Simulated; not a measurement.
Surface energy of the (11-22) surface of hcp Lu in its 1x1 cell, outermost plane spacing 1.48 Å in the ideal cut, worked from total energies, which count from the potentials' own zero.

All values below come from RPBE, at the PBE geometry (plane waves to 420 eV, PAW).

Slab: 16 atoms, 10.3 Å thick at the start (thin: gaps and levels are the slab's own); k 6x6x1, smearing 0.1 eV, dipole-corrected; single point; on the structure that PBE left under its start's symmetry; no spin, no spin-orbit, no U.

| quantity | value |
|---|---|
| slab, Lu16 | -235910.2432 eV |
| bulk cell, Lu2, on the slab's in-plane mesh | -29489.4684 eV |
| area of one face | 39.434 Å² |

Q: What surface energy follows, as the mean over the slab's two faces?

A: the slab holds N = 8 bulk cells, so E(slab) − N·E(bulk) = 5.504 eV. Divided by 2A = 78.87 Å² this is 69.8 meV/Å², and with 1 eV/Å² = 16.02 J/m², γ = 1.12 J/m².
